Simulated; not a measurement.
## ZrO2: element substitutions

Take ZrO$_{2}$ (space group P2_1/c, No. 14; a = 5.1893 Å, b = 5.2418 Å, c = 5.3790 Å, α = 90.00°, β = 99.67°, γ = 90.00°) as the base.

Each row replaces one element on all its sites; cell and atoms are relaxed.

Computed with PBE (PAW; 420 eV plane waves; no spin-orbit coupling), earlier PAW set.

Candidates:
(a) O → F
(b) Zr → Hf
(c) Zr → Ti

Base values:

The band gap is 3.66 eV.

### Question
Order them by band gap, lowest first.

### Answer
(a) O → F (0.87 eV), (c) Zr → Ti (2.38 eV), (b) Zr → Hf (4.04 eV)

With Hf present, leaving out spin-orbit coupling can change the band edges. No phonon test of stability was made. As relaxed here, ZrF2 is a hypothetical phase, not in the database extracts checked. The final runs are not spin-polarised. This is not the structure that TiO2 has at room temperature and ambient pressure.
